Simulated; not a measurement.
A structure of WS2 on WS2 on WS2 on WS2 on WS2 (WS2 trigonal-prismatic (1H); facing atoms over hollows or bridges) off equilibrium:

```yaml
crystal:
  lattice:
    - [3.15936, 0.00000, 0.00000]
    - [-1.57968, 2.73608, 0.00000]
    - [0.00000, 0.00000, 46.10000]
  atoms:
    - { symbol: S, position: [0.66667, 0.33333, 0.19523] }
    - { symbol: W, position: [0.33333, 0.66667, 0.22928] }
    - { symbol: S, position: [0.66667, 0.33333, 0.26334] }
    - { symbol: S, position: [0.33333, 0.66667, 0.33059] }
    - { symbol: W, position: [0.66667, 0.33333, 0.36464] }
    - { symbol: S, position: [0.33333, 0.66667, 0.39870] }
    - { symbol: S, position: [0.66667, 0.33333, 0.46594] }
    - { symbol: W, position: [0.33333, 0.66667, 0.50000] }
    - { symbol: S, position: [0.66667, 0.33333, 0.53406] }
    - { symbol: S, position: [0.33333, 0.66667, 0.60130] }
    - { symbol: W, position: [0.66667, 0.33333, 0.63536] }
    - { symbol: S, position: [0.33333, 0.66667, 0.66941] }
    - { symbol: S, position: [0.66667, 0.33333, 0.73666] }
    - { symbol: W, position: [0.33333, 0.66667, 0.77072] }
    - { symbol: S, position: [0.66667, 0.33333, 0.80477] }
```

These are PBE+D3(BJ) (plane waves to 420 eV, PAW) values and carry that method's errors. Scalar-relativistic, without spin–orbit coupling. Its k-point mesh 12×12×1, Fermi–Dirac width 0.01 eV. A dipole correction is on.

### Question
What forces act on the atoms (eV/Å, in the order given)?

### Answer
```json
[
 {"atom": "S1", "Fx": "0.000", "Fy": "0.000", "Fz": "-0.109"},
 {"atom": "W2", "Fx": "0.000", "Fy": "0.000", "Fz": "0.045"},
 {"atom": "S3", "Fx": "0.000", "Fy": "0.000", "Fz": "0.140"},
 {"atom": "S4", "Fx": "0.000", "Fy": "0.000", "Fz": "-0.125"},
 {"atom": "W5", "Fx": "0.000", "Fy": "0.000", "Fz": "0.001"},
 {"atom": "S6", "Fx": "0.000", "Fy": "0.000", "Fz": "0.127"},
 {"atom": "S7", "Fx": "0.000", "Fy": "0.000", "Fz": "-0.127"},
 {"atom": "W8", "Fx": "0.000", "Fy": "0.000", "Fz": "0.000"},
 {"atom": "S9", "Fx": "0.000", "Fy": "0.000", "Fz": "0.127"},
 {"atom": "S10", "Fx": "0.000", "Fy": "0.000", "Fz": "-0.127"},
 {"atom": "W11", "Fx": "0.000", "Fy": "0.000", "Fz": "-0.001"},
 {"atom": "S12", "Fx": "0.000", "Fy": "0.000", "Fz": "0.125"},
 {"atom": "S13", "Fx": "0.000", "Fy": "0.000", "Fz": "-0.140"},
 {"atom": "W14", "Fx": "0.000", "Fy": "0.000", "Fz": "-0.045"},
 {"atom": "S15", "Fx": "0.000", "Fy": "0.000", "Fz": "0.109"}
]
```
